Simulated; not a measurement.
Functionals compared on the (110) surface of rock-salt MgO in its 1x1 cell (cut with top plane Mg + O, bottom plane Mg + O), outermost plane spacing 1.50 Å in the ideal cut, in the program (plane waves, PAW). The structure was relaxed with PBE; the other rows are single points on it, each with its references at the same level. Cutoff 420 eV (500 eV for r2SCAN). Ionisation potential less electron affinity is the bulk band gap; PBE's edges come from a band calculation, the others move with the bulk's levels on the slab's mesh. HSE06 used the coarser mesh 5x4x1.

Model: 16-atom slab, Mg8O8, 10.5 Å thick at the start, 8x6x1 mesh, Fermi-Dirac 0.025 eV, dipole correction, all atoms relaxed; start symmetry kept, larger cells not searched; no spin, no spin-orbit, no U. These notes are the PBE run's.

A dash marks a value that is undefined for that row or was read on another mesh.

```json
[
 {"functional": "PBE", "surface energy (J/m²)": "2.14", "ionisation potential (eV)": "5.57", "electron affinity (eV)": "1.10", "gap of the slab on its k-mesh (eV)": "2.09", "highest filled level below the top vacuum level (eV)": "4.66", "rough cost of the single point": "–"},
 {"functional": "LDA", "surface energy (J/m²)": "2.46", "ionisation potential (eV)": "5.91", "electron affinity (eV)": "1.53", "gap of the slab on its k-mesh (eV)": "2.07", "highest filled level below the top vacuum level (eV)": "5.00", "rough cost of the single point": "about 60 core-seconds (a rough figure)"},
 {"functional": "PBEsol", "surface energy (J/m²)": "2.30", "ionisation potential (eV)": "5.61", "electron affinity (eV)": "1.25", "gap of the slab on its k-mesh (eV)": "2.10", "highest filled level below the top vacuum level (eV)": "4.71", "rough cost of the single point": "about 60 core-seconds (a rough figure)"},
 {"functional": "RPBE", "surface energy (J/m²)": "1.96", "ionisation potential (eV)": "5.40", "electron affinity (eV)": "0.83", "gap of the slab on its k-mesh (eV)": "2.13", "highest filled level below the top vacuum level (eV)": "4.48", "rough cost of the single point": "about 60 core-seconds (a rough figure)"},
 {"functional": "r2SCAN", "surface energy (J/m²)": "2.44", "ionisation potential (eV)": "5.79", "electron affinity (eV)": "0.46", "gap of the slab on its k-mesh (eV)": "2.64", "highest filled level below the top vacuum level (eV)": "4.85", "rough cost of the single point": "about 100 core-seconds (a rough figure)"},
 {"functional": "HSE06", "surface energy (J/m²)": "2.34", "ionisation potential (eV)": "6.41", "electron affinity (eV)": "0.23", "gap of the slab on its k-mesh (eV)": "–", "highest filled level below the top vacuum level (eV)": "–", "rough cost of the single point": "roughly 7 core-minutes"}
]
```

The program is a code for electronic structure.
